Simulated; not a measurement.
MgS, response to strain

Take MgS in the rock salt structure (space group Fm-3m, No. 225; a = 5.230 Å) as the base. Axes: x, y, z lie along the cube axes.

Strains are applied to the cell and any free atomic positions relax; under biaxial strain the out-of-plane vector relaxes too.

Computed with DFT with PBE, PAW potentials and a 420 eV plane-wave cutoff, no SOC.

```csv
"biaxial strain, plane normal [111], relaxed out of plane (%)",out-of-plane strain (%)
0,0.00
0.42,-0.21
0.83,-0.43
1.25,?
1.67,-0.87
2.08,-1.08
2.5,-1.30
```

Fit ε⊥ = −νε + γε² (strains in %) to the rows shown and predict the withheld row.

Least squares on the printed values gives ν = 0.52 (the biaxial Poisson response) and γ = -0.002 (largest residual 0.01 %); this predicts -0.65 %, and the run gives -0.65 %, in agreement.

No phonon test of stability was made.
